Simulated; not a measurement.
All values below come from PBE (plane waves to 420 eV, PAW).

Electrostatic potential energy of an electron, averaged over planes parallel to the surface, in eV from the Fermi level, for a constructed model of the (111) surface of fcc Ir, (√3x√3)R30° layer of Te, one a cell, on the site that continues the host's stacking (bottom of the slab: a bare face, its two planes held):

| z (Å) | V (eV) |
|---|---|
| 3.89 | 5.51 |
| 4.17 | 5.51 |
| 4.44 | 5.51 |
| 4.72 | 5.51 |
| 5.00 | 5.50 |
| 5.28 | 5.48 |
| 5.56 | 5.45 |
| 5.83 | 5.38 |
| 6.11 | 5.24 |
| 6.39 | 4.93 |
| 6.67 | 4.25 |
| 6.94 | 2.80 |
| 7.22 | -0.45 |
| 7.50 | -7.88 |
| 7.78 | -17.05 |
| 8.06 | -23.07 |
| 8.33 | -23.07 |
| 8.61 | -17.13 |
| 8.89 | -8.27 |
| 9.17 | -2.10 |
| 9.44 | -2.22 |
| 9.72 | -8.54 |
| 10.00 | -17.46 |
| 10.28 | -23.48 |
| 10.56 | -23.69 |
| 10.83 | -17.98 |
| 11.11 | -9.19 |
| 11.39 | -2.73 |
| 11.67 | -2.60 |
| 11.94 | -8.81 |
| 12.22 | -17.63 |
| 12.50 | -23.53 |
| 12.78 | -23.59 |
| 13.06 | -17.76 |
| 13.33 | -8.93 |
| 13.61 | -2.51 |
| 13.89 | -2.26 |
| 14.17 | -8.19 |
| 14.44 | -17.05 |
| 14.72 | -23.27 |
| 15.00 | -23.75 |
| 15.28 | -18.23 |
| 15.56 | -9.48 |
| 15.83 | -2.76 |
| 16.11 | -2.19 |
| 16.39 | -7.89 |
| 16.67 | -16.77 |
| 16.94 | -23.18 |
| 17.22 | -23.93 |
| 17.50 | -18.64 |
| 17.78 | -9.94 |
| 18.06 | -3.05 |
| 18.33 | -2.37 |
| 18.61 | -8.15 |
| 18.89 | -16.94 |
| 19.17 | -23.16 |
| 19.44 | -23.57 |
| 19.72 | -17.93 |
| 20.00 | -9.12 |
| 20.28 | -2.21 |
| 20.56 | -0.66 |
| 20.83 | -0.46 |
| 21.11 | 0.91 |
| 21.39 | 2.01 |
| 21.67 | 1.11 |
| 21.94 | -0.14 |
| 22.22 | 0.53 |
| 22.50 | 2.37 |
| 22.78 | 3.29 |
| 23.06 | 3.70 |
| 23.33 | 3.89 |
| 23.61 | 3.97 |
| 23.89 | 4.01 |
| 24.17 | 4.03 |
| 24.44 | 4.04 |
| 24.72 | 4.04 |
| 25.00 | 4.05 |
| 25.28 | 4.05 |
| 25.56 | 4.05 |
| 25.83 | 4.05 |

Set-up: 19 atoms, 13.6 Å thick at the start with caps and adatoms (thin: gaps and levels are the slab's own); mesh 9x9x1; 0.1 eV smearing; dipole correction on; 6 atoms held, the rest relaxed; symmetry of the start imposed; no spin, no spin-orbit, no U. It is one candidate, not shown to be the stable structure of the face.

Problem. The surface cell has an area of 19.47 Å². What dipole along the normal does the step between the two vacuum levels imply?

Solution. the top vacuum level lies 1.47 eV below the bottom one; p = −ε₀ A ΔV (ε₀ = 0.005526 e/(V·Å)) gives 0.16 e·Å a cell.
